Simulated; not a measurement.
Take K in the bcc (W type) structure (space group Im-3m, No. 229; a = 5.212 Å) as the base.

Structures relaxed with PBEsol (PAW, no spin-orbit coupling), earlier PAW set.

Base:

Simulated powder pattern, Mo Kα, λ = 0.71073 Å (kinematic, ideal powder, no thermal factors, no anomalous dispersion; the 8 strongest lines at most, above 2 %, up to 2θ = 40°):

```csv
2θ (°),I/Imax (%),hkl
11.07,100,(110)
15.67,20,(200)
19.23,43,(211)
22.24,13,(220)
24.90,18,(310)
29.56,20,(321)
33.63,9.8,(411)
35.50,5.4,(420)
```

Modification: H replaces 33.3 % of the K, ordered in a cell of 3 atoms (starting symmetry I4/mmm) and fully relaxed.

Starting cell:

```yaml
crystal:
  lattice:
    - [0.00000, -4.58444, 0.00000]
    - [0.00000, 0.00000, -4.58444]
    - [6.87666, 2.29222, 2.29222]
  atoms:
    - { symbol: K, position: [0.00000, 0.00000, 0.00000] }
    - { symbol: K, position: [0.33333, 0.33333, 0.66667] }
    - { symbol: H, position: [0.66667, 0.66667, 0.33333] }
```

Predict the new powder pattern.


Simulated powder pattern, Mo Kα, λ = 0.71073 Å (kinematic, ideal powder, no thermal factors, no anomalous dispersion; the 8 strongest lines at most, above 2 %, up to 2θ = 40°):

| 2θ (°) | I/Imax (%) | hkl |
|---|---|---|
| 11.10 | 46 | (004) |
| 11.54 | 100 | (101) |
| 13.97 | 37 | (103) |
| 15.86 | 41 | (110) |
| 17.88 | 47 | (105) |
| 19.40 | 38 | (114) |
| 25.36 | 20 | (211) |
| 28.89 | 19 | (215) |

The indices refer to each structure's own conventional cell; one index is shown for lines that coincide. The space group is now I4/mmm (No. 139).

These are small ordered cells, not random alloys; other orderings at the same x differ. Whether these cells are dynamically stable was not tested. All final runs are without spin polarisation. An odd electron count without spin: K2H. Under x(H) = 0.333, 3 atoms, I4/mmm the cell changed shape so far that it is another structure.
